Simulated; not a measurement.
The parent structure is Ru in the hcp (Mg type) structure (space group P6_3/mmc, No. 194; a = 2.691 Å, c = 4.249 Å; relaxed with 0.1 eV smearing). Axes: x lies along a and z along c of the hexagonal cell.

Structures relaxed with plane-wave PAW DFT at the PBEsol level (unnamed code 420 eV), spin-orbit coupling left out, earlier PAW set.

Base:

Simulated powder pattern, Cu Kα1, λ = 1.54056 Å (kinematic, ideal powder, no thermal factors, no anomalous dispersion; the 8 strongest lines at most, above 2 %, up to 2θ = 90°):

| 2θ (°) | I/Imax (%) | hkl |
|---|---|---|
| 38.59 | 25 | (100) |
| 42.51 | 25 | (002) |
| 44.29 | 100 | (101) |
| 58.76 | 14 | (102) |
| 69.83 | 16 | (110) |
| 79.04 | 17 | (103) |
| 85.30 | 19 | (112) |
| 86.52 | 14 | (201) |

After one change:

Simulated powder pattern, Cu Kα1, λ = 1.54056 Å (kinematic, ideal powder, no thermal factors, no anomalous dispersion; the 8 strongest lines at most, above 2 %, up to 2θ = 90°):

```json
[
 {"2θ (°)": "36.87", "I/Imax (%)": "26"},
 {"2θ (°)": "43.04", "I/Imax (%)": "100"},
 {"2θ (°)": "43.65", "I/Imax (%)": "21"},
 {"2θ (°)": "58.42", "I/Imax (%)": "13"},
 {"2θ (°)": "66.42", "I/Imax (%)": "17"},
 {"2θ (°)": "79.74", "I/Imax (%)": "16"},
 {"2θ (°)": "82.47", "I/Imax (%)": "14"},
 {"2θ (°)": "82.90", "I/Imax (%)": "19"}
]
```

Q: What was done to the base?
A. biaxial strain +4.51 %, plane normal [001]
B. tensor shear ε_xy = −0.59 %
C. uniaxial strain ε_yy = −1.04 %
D. uniaxial strain ε_yy = −2.92 %

A: A, biaxial strain +4.51 %, plane normal [001]. Its volume per atom is 14.20 Å³ against 13.33 Å³, and its space group is P6_3/mmc (No. 194).

No phonon test of stability was made. The final runs are not spin-polarised.
